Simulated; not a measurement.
Consider the strain energy of Be, cell A over cell B. The value is E(A) − E(B), in meV per atom.

A: Be (hcp, P6₃/mmc), 2 atoms in the cell, strained: lattice held at the given values, k-point mesh 23×23×13 on the run's own vectors.
```
Be
1.0
    2.31008     0.00000     0.00000
   -1.15504     2.00058     0.00000
    0.00000     0.00000     3.57410
Be
2
Direct
  0.33333   0.66667   0.75000
  0.66667   0.33333   0.25000
```

B: Be (hcp, P6₃/mmc), 2 atoms in the cell, the reference that A stretches in the plane: lattice held at the given values, k-point mesh 23×23×13 on the run's own vectors.
```xyz
2
Lattice="2.2648 0.0000 0.0000 -1.1324 1.9614 0.0000 0.0000 0.0000 3.5741" Properties=species:S:1:pos:R:3 pbc="T T T"
Be     0.0000     1.3076     2.6806
Be     1.1324     0.6538     0.8935
```

All numbers come from an electronic-structure code, plane waves with PAW, its PAW set soft_1, cutoff 420 eV, 500 eV for r2SCAN. The structures are at rest with PBE, within the held lattices; other levels are single points on them. Neutral cells; Fermi-Dirac smearing of at most 0.10 eV in the solids, energies taken to zero width. The lattices are those relaxed with PBE or held as stated, so at other levels the solids can be strained, which adds to the spread. A dispersion term (D3(BJ), or D4 for r2SCAN) was computed beside these levels and is taken off wherever the name lacks it. Static lattices, no vibrational contributions.

Q: What value does PBE give?

A: 7 meV/atom for A less B, so Be (hcp, P6₃/mmc) (B) lies lower.

Q: List the value at the remaining levels and say how far they part.

A: 
```
Level   value (meV/atom)  less PBE
------  ----------------  --------
r2SCAN                 7         0
```

The two levels agree to within 1 meV/atom, too little to tell them apart.
